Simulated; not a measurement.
Input:

```
CaMnO3
1.0
    3.73302     0.00000     0.00000
    0.00000     3.73302     0.00000
    0.00000     0.00000     7.33207
Ca Mn O
2 2 6
Direct
  0.50000   0.50000   0.25000
  0.50000   0.50000   0.75000
  0.00000   0.00000   0.00000
  0.00000   0.00000   0.50000
  0.50000   0.00000   0.00000
  0.50000   0.00000   0.50000
  0.00000   0.50000   0.00000
  0.00000   0.50000   0.50000
  0.00000   0.00000   0.25000
  0.00000   0.00000   0.75000
```

Spin-polarised, with starting moments of sign Ca0 Ca0 Mn+ Mn− O0 O0 O0 O0 O0 O0.

Calculations: DFT with PBEsol, PAW potentials and a 420 eV plane-wave cutoff, without spin-orbit coupling. k-mesh 13×13×7 (Γ-centred); smearing 0.05 eV (Fermi–Dirac).

Task: Predict the space group, band gap and largest site moment.

Result: 
* **Space group (of the atoms, moments ignored)**: P4/mmm (No. 123)
* **Band gap**: zero
* **Largest site moment**: 2.18 μB

Other magnetic orders, which the real material may have, were not ruled out. Stability against distortions was not tested. No Hubbard U is applied, and correlation can decide whether such a compound is a metal. The cell was made from CaMnO3 in the cubic perovskite structure (space group Pm-3m, No. 221; ferromagnetic; a cell from a computed database, its experimental status unchecked) by this change: ↑↓ start, q = (0, 0, 1/2), 10 atoms. Many cubic perovskites are stable only at high temperature; tilts and polar distortions were not tested.
